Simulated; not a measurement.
Given:

End structure of OH on monolayer 1H MoS2, one in a 3x3 cell, started at the site 'top S':

```yaml
crystal:
  lattice:
    - [9.55396, 0.00000, 0.00000]
    - [-4.77698, 8.27397, 0.00000]
    - [0.00000, 0.00000, 22.50000]
  atoms:
    - { symbol: Mo, position: [0.11168, 0.22218, 0.50086] }
    - { symbol: Mo, position: [0.11089, 0.55526, 0.49984] }
    - { symbol: Mo, position: [0.11082, 0.88886, 0.49961] }
    - { symbol: Mo, position: [0.44393, 0.22253, 0.50033] }
    - { symbol: Mo, position: [0.44444, 0.55556, 0.50000] }
    - { symbol: Mo, position: [0.44400, 0.88864, 0.50004] }
    - { symbol: Mo, position: [0.77777, 0.22200, 0.50018] }
    - { symbol: Mo, position: [0.77762, 0.55527, 0.49972] }
    - { symbol: Mo, position: [0.77770, 0.88861, 0.50006] }
    - { symbol: S, position: [0.22310, 0.11412, 0.56950] }
    - { symbol: S, position: [0.22245, 0.44615, 0.56958] }
    - { symbol: S, position: [0.22208, 0.77702, 0.56946] }
    - { symbol: S, position: [0.55575, 0.11038, 0.56970] }
    - { symbol: S, position: [0.55671, 0.44577, 0.56952] }
    - { symbol: S, position: [0.55537, 0.77761, 0.56949] }
    - { symbol: S, position: [0.88769, 0.11036, 0.56979] }
    - { symbol: S, position: [0.88883, 0.44458, 0.56934] }
    - { symbol: S, position: [0.88794, 0.77672, 0.56942] }
    - { symbol: S, position: [0.22213, 0.11169, 0.43052] }
    - { symbol: S, position: [0.22204, 0.44357, 0.43068] }
    - { symbol: S, position: [0.22193, 0.77770, 0.43039] }
    - { symbol: S, position: [0.55530, 0.11119, 0.43078] }
    - { symbol: S, position: [0.55486, 0.44386, 0.43046] }
    - { symbol: S, position: [0.55545, 0.77785, 0.43056] }
    - { symbol: S, position: [0.88941, 0.11114, 0.43089] }
    - { symbol: S, position: [0.88859, 0.44367, 0.43042] }
    - { symbol: S, position: [0.88884, 0.77785, 0.43032] }
    - { symbol: O, position: [0.22553, 0.17780, 0.64808] }
    - { symbol: H, position: [0.27080, 0.12072, 0.66973] }
```

Slab: 29 atoms; k 2x2x1, smearing 0.01 eV, dipole-corrected; single point; no symmetry held, on the structure that PBE left; spin-polarised, ending with about 1.0 μB a cell; orders that need a larger cell were not tried, no spin-orbit, no U, no dispersion correction. The program's check for a lower electronic state was not made.

A negative adsorption energy means that the adsorbate is more stable on the surface than in its reference.

**Question.** Give the change of the step from the bottom to the top vacuum level, against the clean slab at the level HSE06, at the PBE geometry and the start's symmetry.

**Answer.** -0.097 eV

**Question.** Predict the adsorption energy against H2O(g) − ½ H2(g) at the same level from HSE06, at the PBE geometry and the start's symmetry.

**Answer.** 2.80 eV
